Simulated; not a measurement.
Consider a periodic stack without vacuum, hcp Ru (1 0 0) on silicon (0 0 1) (film strained to the substrate, faces as cut): substrate slab Si36, film Ru32, surface cells [[0, -1], [3, 1]] and [[2, 0], [1, 2]], film strained by -4.4 and +0.5 %, faces Si/Si and Ru/Ru as cut (like faces can put a slab off its formula). Its start:

```xyz
68
Lattice="5.4700 0.0000 -0.0731 2.7350 8.2050 0.0735 -1.9855 2.8913 24.9361" Properties=species:S:1:pos:R:3 pbc="T T T"
Si     1.9408     8.6326     1.8517
Si     2.2796     3.8575     1.9494
Si     4.5578     6.1545     1.1560
Si     0.3759     2.1249     0.6699
Si     2.7851     4.2278    -0.5608
Si     6.0136     7.7965    -0.1072
Si     4.6393     8.7083     4.4749
Si     4.6747     3.3007     4.3202
Si     1.8664     5.9792     4.4400
Si     3.3007     1.8635     3.1256
Si     0.3617     4.7593     2.9016
Si     3.3570     7.2749     3.1536
Si     1.9368     8.6883     7.2025
Si     1.9557     3.2116     7.1271
Si     4.6688     5.9312     7.1310
Si     0.5560     1.8845     5.7635
Si     3.2830     4.5955     5.7440
Si     6.0221     7.3277     5.7855
Si     4.6708     8.6295     9.8592
Si    -0.7271     3.1711     9.9078
Si     1.9747     5.8763     9.9097
Si     3.3307     1.8277     8.4633
Si     0.6043     4.5483     8.5282
Si     3.2998     7.2730     8.5161
Si     1.8968     8.5127    12.5123
Si     2.2304     2.8990    12.4584
Si     4.6298     5.9382    12.7171
Si     0.6021     1.7265    11.2212
Si     3.4287     4.5192    11.2647
Si     0.5074     7.1819    11.2415
Si     5.0785     9.7824    16.6312
Si    -0.7904     3.2127    14.8416
Si     1.6555     5.3083    16.1475
Si     3.3624     1.0820    14.2139
Si     1.3720     5.0755    13.5450
Si     4.2265     7.8535    15.0523
Ru     7.8957     9.3697    15.8833
Ru     4.3337    11.1920    14.7162
Ru     2.0759     7.1340    14.4065
Ru     4.9630     5.5365    15.0364
Ru     3.3785     3.6923    16.6575
Ru     0.5695     3.3305    17.1445
Ru     5.9484     7.4486    16.7812
Ru     3.1980     7.0003    17.0365
Ru     6.8411     9.4433    18.3466
Ru     3.9466     9.1704    18.5514
Ru     1.7405     5.3448    18.5917
Ru     4.6127     5.3114    18.1988
Ru     2.9542     3.1928    19.3846
Ru     5.7008     3.1965    19.6518
Ru     5.5660     7.3527    19.4874
Ru     2.8640     7.2166    19.8573
Ru     4.6765     9.5318    20.9510
Ru     1.8888     9.4770    21.0378
Ru     4.3701     5.1410    20.7526
Ru     1.6952     4.9250    21.1554
Ru     0.6857     2.9892    22.4945
Ru     3.4834     3.1946    22.1818
Ru     3.7887     7.2357    22.2305
Ru     6.4612     7.1954    21.8520
Ru     2.4289     8.8331    23.6672
Ru     5.2529     9.1922    23.4494
Ru     2.4416     5.4338    23.6177
Ru    -0.3664     5.2261    23.3918
Ru    -1.1282     2.9129    24.7607
Ru     0.8778     4.7823    25.7627
Ru     0.2577     9.1499    26.2054
Ru     3.9876     7.2742    25.2353
```

The start was prepared with a machine-learned potential, and the result is one local minimum, with the in-plane cell held and forces under 0.04 eV/Å; the film can end far from its bulk form.

Method: PBE (plane waves to 420 eV, PAW). Spin–orbit coupling is left out; the runs are not spin-polarised; PBE gaps are too small against experiment. Its k-point mesh 5×3×1, Fermi–Dirac width 0.05 eV.

Task: Predict the relaxed interface.

Result: 
- interface area = 44.9 Å²
- period = 25.12 Å
- gaps between the outermost planes at the two interfaces = -2.57 and -1.60 Å
- Ru–Si contacts across the interfaces within 1.22 times the sum of covalent radii = 76, mean 2.57 Å
